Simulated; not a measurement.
## Several settings converged on a (100) slab of MgF2 (cut from a parent of space group no. 136; 12 atoms in the cell)

```
CELL_PARAMETERS angstrom
      4.59690     0.00000     0.00000
      0.00000     3.03475     0.00000
      0.00000     0.00000    22.70661
ATOMIC_POSITIONS crystal
  Mg 0.00000 0.00000 0.44939
  Mg 0.50000 0.50000 0.34816
  F  0.30300 0.00000 0.30828
  F  0.19700 0.50000 0.40951
  F  0.80300 0.50000 0.48927
  F  0.69700 0.00000 0.38804
  Mg 0.00000 0.00000 0.65184
  Mg 0.50000 0.50000 0.55061
  F  0.30300 0.00000 0.51073
  F  0.19700 0.50000 0.61196
  F  0.80300 0.50000 0.69172
  F  0.69700 0.00000 0.59049
```

Base method: PBE (plane waves, PAW).

Base settings: basis.ecutwfc = 420 eV; kpoints.mp_grid.grid = 3 5 1; hamiltonian.xc = pbe; hamiltonian.pseudopotentials = {kind: paw} (the program's default PAW files); scf.occupations.method = fermi_dirac; scf.occupations.width = 0.05 eV.

The count of work is k-points × plane waves × bands × iterations; it is no time. 

**The vacuum**

The mesh stays at the base's, so the ladder's end is converged at best in this setting alone.

Only quantities that move along the ladder and can be compared are tabulated.

```tsv
vacuum between outermost atoms (Å)	free energy less the last step's (meV/atom)	largest difference of a force vector from the last step's (eV/Å)	gap on the mesh (eV)	count of work / last
3.0	-6.20	0.081	5.849	0.30
4.0	-1.56	0.020	5.870	0.33
5.0	-0.37	0.005	5.943	0.30
6.0	-0.07	0.001	6.002	0.33
7.0	-0.03	0.000	6.034	0.35
8.0	0.00	0.000	6.049	0.37
10.0	0.01	0.000	6.059	0.48
12.0	-0.01	0.000	6.061	0.54
14.0	0.01	0.000	6.061	0.59
17.0	0.04	0.000	6.061	0.66
20.0	0.04	0.000	6.061	0.74
25.0	0.04	0.000	6.061	0.87
30.0	0.00	0.000	6.061	1.0
```

Smallest vacuum between outermost atoms (Å) that holds the forces within 0.01 eV/Å of the last step, with all finer ones: 5.0, at 0.30 of the last step's count of work; the step before is off by 0.020 eV/Å.

Smallest vacuum between outermost atoms (Å) that holds the gap on the mesh within 0.02 eV of the last step, with all finer ones: 8.0, at 0.37 of the last step's count of work; the step before is off by 0.028 eV.

Smallest vacuum between outermost atoms (Å) that holds the free energy within 0.5 meV/atom of the last step, with all finer ones: 5.0, at 0.30 of the last step's count of work; the step before is off by 1.6 meV/atom.

**The k-point mesh**

Only quantities that move along the ladder and can be compared are tabulated.

```tsv
kpoints.mp_grid.grid	free energy less the last step's (meV/atom)	largest difference of a force vector from the last step's (eV/Å)	gap on the mesh (eV)	count of work / last
2 2 1	21.93	0.052	6.017	0.045
2 3 1	1.46	0.006	6.071	0.045
3 4 1	0.11	0.001	6.053	0.068
3 5 1	0.01	0.000	6.061	0.068
4 5 1	0.00	0.000	6.061	0.10
4 6 1	-0.03	0.000	6.052	0.14
5 7 1	-0.02	0.000	6.057	0.14
5 8 1	0.00	0.000	6.052	0.17
6 9 1	0.00	0.000	6.055	0.23
7 11 1	0.00	0.000	6.054	0.27
9 13 1	0.01	0.000	6.054	0.40
10 15 1	0.01	0.000	6.053	0.55
12 17 1	0.00	0.000	6.053	0.72
14 20 1	0.00	0.000	6.052	1.0
```

Coarsest kpoints.mp_grid.grid that holds the forces within 0.02 eV/Å of the last step, with all finer ones: 2 3 1, at 0.045 of the last step's count of work; the step before is off by 0.052 eV/Å.

Coarsest kpoints.mp_grid.grid that holds the free energy within 5 meV/atom of the last step, with all finer ones: 2 3 1, at 0.045 of the last step's count of work; the step before is off by 22 meV/atom.

The gap on the mesh jumps up and down from mesh to mesh; it is no smooth measure of convergence.

**The plane-wave cutoff**

The mesh stays at the base's, so the ladder's end is converged at best in this setting alone.

Only quantities that move along the ladder and can be compared are tabulated.

| basis.ecutwfc | free energy less the last step's (meV/atom) | largest difference of a force vector from the last step's (eV/Å) | gap on the mesh (eV) | count of work / last |
|---|---|---|---|---|
| 210 eV | 5928.52 | 0.230 | 5.922 | 0.16 |
| 250 eV | 1976.83 | 0.221 | 6.032 | 0.18 |
| 295 eV | 525.95 | 0.064 | 6.057 | 0.24 |
| 355 eV | 65.08 | 0.017 | 6.061 | 0.28 |
| 420 eV | 4.09 | 0.001 | 6.061 | 0.35 |
| 505 eV | 1.33 | 0.001 | 6.061 | 0.47 |
| 630 eV | 0.55 | 0.000 | 6.061 | 0.75 |
| 840 eV | 0.00 | 0.000 | 6.061 | 1.0 |

Coarsest basis.ecutwfc that holds the gap on the mesh within 0.01 eV of the last step, with all finer ones: 295 eV, at 0.24 of the last step's count of work; the step before is off by 0.028 eV.

Coarsest basis.ecutwfc that holds the forces within 0.02 eV/Å of the last step, with all finer ones: 355 eV, at 0.28 of the last step's count of work; the step before is off by 0.064 eV/Å.

Coarsest basis.ecutwfc that holds the free energy within 5 meV/atom of the last step, with all finer ones: 420 eV, at 0.35 of the last step's count of work; the step before is off by 65 meV/atom.

On the base run: the starting cell has typed, rounded lattice constants, without a prior relaxation at this level. The slab is cut from that crystal, and its faces are unrelaxed. Its lattice was rescaled by up to half a per cent. Spin polarisation is off, though cut faces can carry moments; a gap of a slab can lie between surface states. In the base run, forces exceed 1 eV/Å.

Keys are those of the program.
